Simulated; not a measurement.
```xyz
96
Lattice="29.198 0.000 0.000 13.991 20.646 -1.054 0.000 0.000 4.214" Properties=species:S:1:pos:R:3 pbc="T T T"
In     3.642     0.278     2.054
P      3.640     2.821     2.143
In     6.087     3.639     2.083
P      6.076     6.200     2.121
In    -0.075     0.300     0.177
P     29.178     2.838     0.166
In     2.422     3.659     0.053
P     31.614     6.209     0.110
In     4.856     7.044     0.019
P     34.037     9.602     0.007
In    30.386     7.044     2.232
P     30.388     9.594     2.297
In    10.862     0.132     1.971
P     10.902     2.717     2.074
In    13.359     3.529     2.161
P     13.364     6.133     2.148
In     7.229     0.181    -0.134
P      7.267     2.753    -0.034
In     9.714     3.597    -0.032
P      9.721     6.180    -0.008
In    12.163     7.019     0.030
P     12.161     9.619    -0.017
In     8.512     7.046     2.097
P      8.494     9.621     2.066
In    10.924    10.466     2.076
P     10.883    13.058     1.969
In    13.312    13.898     2.000
P     13.016    16.491     1.697
In     7.260    10.467    -0.047
P     36.406    13.038    -0.151
In     9.620    13.894    -0.163
P     38.605    16.465    -0.426
In    11.751    17.421    -0.448
P     40.771    19.971    -0.712
In    37.362    17.344     1.653
P     37.147    19.909     1.416
In    18.218     0.016     2.358
P     18.208     2.628     2.301
In    20.627     3.526     2.355
P     20.642     6.117     2.325
In    14.540     0.015     0.028
P     14.553     2.631     0.065
In    16.986     3.503     0.175
P     16.999     6.112     0.127
In    19.428     6.981     0.212
P     19.457     9.576     0.230
In    15.793     6.999     2.220
P     15.807     9.609     2.170
In    18.250    10.441     2.335
P     18.291    13.042     2.412
In    20.753    13.887     2.497
P     20.934    16.469     2.754
In    14.593    10.487     0.042
P     14.608    13.112    -0.061
In    17.065    13.881     0.306
P     17.329    16.485     0.634
In    18.589    17.429    -1.439
P     18.763    19.984    -1.131
In    15.174    17.633     1.167
P     15.185    20.137     1.218
In    25.535     0.183     2.438
P     25.528     2.747     2.364
In    27.932     3.654     2.284
P     27.947     6.205     2.303
In    21.894     0.107     0.342
P     21.872     2.689     0.258
In    24.283     3.582     0.256
P     24.293     6.153     0.240
In    26.716     7.036     0.205
P     26.735     9.593     0.259
In    23.068     6.997     2.349
P     23.097     9.575     2.387
In    25.530    10.449     2.379
P     25.560    13.013     2.479
In    27.989    13.909     2.454
P     28.141    16.421     2.956
In    21.895    10.437     0.285
P     21.942    13.020     0.380
In    24.389    13.899     0.391
P     24.532    16.471     0.607
In    25.790    17.312    -1.484
P     26.036    19.894    -1.192
In    22.162    17.365     0.670
P     22.385    19.936     0.908
In    32.813    10.451     2.118
P     32.767    13.000     2.060
In    35.160    13.888     1.942
P     34.991    16.450     1.699
In    29.172    10.446     0.212
P     29.166    12.989     0.314
In    31.558    13.903    -0.039
P     31.361    16.361    -0.704
In    33.705    17.256    -0.428
P     33.491    19.837    -0.761
In    29.708    17.170     1.072
P     29.764    19.801     1.105
```

Relaxed with PBE.

Problem. Which line defects does this cell hold, and where do they run?

Solution. InP (zinc blende), 30 degree partial dipole on the glide set: two lines along the third cell vector, Burgers vector (1.22, 0.00, 2.11) Å and its opposite, glide plane {111}, near (x, y) = (30, 15) Å and (15, 15) Å.
